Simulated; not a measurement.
Neutral impurities on the N site of metastable zinc-blende InN: relaxed bond lengths against the impurity's covalent radius (Cordero's table). Level of theory: PBE, PAW (plane waves to 420 eV). Set-up: 64-site cell; 2×2×2 shifted k-points; no spin–orbit coupling; not converged in cell size.

```tsv
impurity	x: covalent radius (Å)	y: mean distance to the nearest shell of neighbours (Å)
C	0.76	2.19
P	1.07	2.45
Sb	1.39	2.62
Bi	1.48	2.66
As	1.19	?
```

Task: Fit a straight line to the 4 complete rows and predict the last.

Result: Means: x = 1.175, y = 2.480; Sxx = 0.322, Sxy = 0.209. Slope 0.209 / 0.322 = 0.65, intercept 2.480 − 0.65 × 1.175 = 1.72 Å; the rows scatter by 0.03 Å about the line, and R² = 0.98. Prediction: 1.72 + 0.65 × 1.19 = 2.49 Å. The calculation gave 2.50 Å, 0.01 Å above the line, within its scatter.
